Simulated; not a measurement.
## Cs2AgBiBr6, response to strain

The reference is Cs$_{2}$AgBiBr$_{6}$ (space group Fm-3m, No. 225; a = 11.1874 Å). Axes: x, y, z lie along the cube axes.

Strains are applied to the cell and any free atomic positions relax; under biaxial strain the out-of-plane vector relaxes too.

Level of theory: PBEsol, PAW, cutoff 420 eV, spin-orbit coupling left out.

Candidates:
(a) biaxial strain −2.25 %, plane normal [001], relaxed out of plane
(b) biaxial strain −0.75 %, plane normal [001], relaxed out of plane
(c) biaxial strain −3.00 %, plane normal [001], relaxed out of plane
(d) biaxial strain −1.50 %, plane normal [001], relaxed out of plane

Q: Order them by out-of-plane strain, highest first.

A: (c) biaxial strain −3.00 %, plane normal [001], relaxed out of plane (+2.41 %), (a) biaxial strain −2.25 %, plane normal [001], relaxed out of plane (+1.78 %), (d) biaxial strain −1.50 %, plane normal [001], relaxed out of plane (+1.16 %), (b) biaxial strain −0.75 %, plane normal [001], relaxed out of plane (+0.57 %)

No phonon test of stability was made.
